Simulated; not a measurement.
## A computed series for MgSe: response to strain

Consider MgSe in the rock salt structure (space group Fm-3m, No. 225; a = 5.472 Å). Axes: x, y, z lie along the cube axes.

Strains are applied to the cell and any free atomic positions relax; under biaxial strain the out-of-plane vector relaxes too.

All numbers come from r2SCAN (PAW; 500 eV plane waves; spin-orbit coupling left out).

| biaxial strain, plane normal [001], relaxed out of plane (%) | out-of-plane strain (%) |
|---|---|
| -3 | 1.88 |
| -2.5 | 1.55 |
| -2 | 1.23 |
| -1.5 | ? |
| -1 | 0.60 |
| -0.5 | 0.28 |
| 0 | 0.00 |

Q: Fit ε⊥ = −νε + γε² (strains in %) to the rows shown and predict the withheld row.

A: Least squares on the printed values gives ν = 0.58 (the biaxial Poisson response) and γ = 0.015 (largest residual 0.01 %); this predicts 0.91 %, and the run gives 0.91 %, in agreement.

Whether these cells are dynamically stable was not tested.
